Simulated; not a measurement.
The reference is InSe in the beta-GaS type structure (space group P6_3/mmc, No. 194; a = 4.032 Å, c = 16.763 Å; layered, stacked along the Cartesian z axis). Axes: x lies along a and z along c of the hexagonal cell.

(Cell as relaxed with PBE-D3(BJ).)

Levels (PAW, earlier PAW set): PBE-D3(BJ) (420 eV, spin-orbit coupling left out); r2SCAN+rVV10 (500 eV, no spin-orbit coupling).

Each level relaxes its own structure.

```csv
base,PBE-D3(BJ),r2SCAN+rVV10
volume per atom,29.50 Å³,29.56 Å³
lattice parameter a,4.032 Å,4.016 Å
band gap,0.37 eV,0.85 eV
```

Now apply this change: strain tensor (xx, yy, zz, yz, xz, xy) = (+0.14, −0.53, −0.99, +1.58, −0.93, +0.71) %; the atoms relax in the strained cell.

```tsv
quantity	PBE-D3(BJ)	r2SCAN+rVV10
valence-band top at Γ (three highest levels, from the VBM)	0.00, -1.10, -1.12 eV	0.00, -1.17, -1.21 eV
electron mass	0.037 mₑ along z, 0.11 mₑ across (at Γ)	0.079 mₑ along z, 0.14 mₑ across (at Γ)
shift of the gap caused by the change	-0.04 eV	-0.04 eV
```

The two agree on the shift of the gap caused by the change. Neither level is exact; r2SCAN+rVV10 is the comparison here, not a measurement.

Masses are band curvatures over ±0.01 Å⁻¹ around the edge. No phonon test of stability was made.
